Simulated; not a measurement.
A computed series for La2O3: element substitutions

Base system: La2O3 (space group P-3m1, No. 164).

```
CELL_PARAMETERS angstrom
      3.90646     0.00000     0.00000
     -1.95323     3.38309     0.00000
      0.00000     0.00000     6.03942
ATOMIC_POSITIONS crystal
  La 0.33333 0.66667 0.24534
  La 0.66667 0.33333 0.75466
  O  0.00000 0.00000 0.00000
  O  0.33333 0.66667 0.64608
  O  0.66667 0.33333 0.35392
```

Each row replaces one element on all its sites; cell and atoms are relaxed.

Calculations: PBEsol, no spin-orbit coupling, earlier PAW set.

```json
[
 {"change": "base", "c/a ratio": "1.546", "band gap": "3.77 eV", "density": "6.78 g/cm³"},
 {"change": "O → S", "c/a ratio": "1.494", "band gap": "2.11 eV", "density": "4.86 g/cm³"},
 {"change": "O → N", "c/a ratio": "1.442", "band gap": "zero", "density": "6.34 g/cm³"},
 {"change": "O → Se", "c/a ratio": "1.486", "band gap": "1.68 eV", "density": "5.93 g/cm³"}
]
```

The magnetic state is the one reached from the starting moments; the real material's order can differ, and small cells can't hold many antiferromagnetic ones. No phonon test of stability was made. As relaxed here, La2S3, La2N3 and La2Se3 are hypothetical phases, not in the database extracts checked.
